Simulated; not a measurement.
```xyz
2
Lattice="0.0000 3.2452 3.2452 3.2452 0.0000 3.2452 3.2452 3.2452 0.0000" Properties=species:S:1:pos:R:3 pbc="T T T"
Te     1.6226     1.6226     1.6226
Cd     0.0000     0.0000     0.0000
```

Dynamical quadrupoles are not included in the interpolation of the phonons between the solved wave vectors. Spin-orbit coupling is not included. Unless called populations, κ holds the coherence term between modes besides the Boltzmann populations.

### Question
Estimate the lattice thermal conductivity at 400 K from the phonon Boltzmann equation with three-phonon and isotope scattering, PBEsol functional, plane-wave PAW (third-order constants from a 54-atom supercell out to 5.9 Å, harmonic mesh 6×6×6, k mesh 6×6×6, scattering mesh 13×13×13).

### Answer
κ = 6.8 W/(m K). Supercell, cutoff and meshes were set by a common rule and not converged for this crystal in particular.

The PAW data sets were generated under PBE and serve the other functionals too.
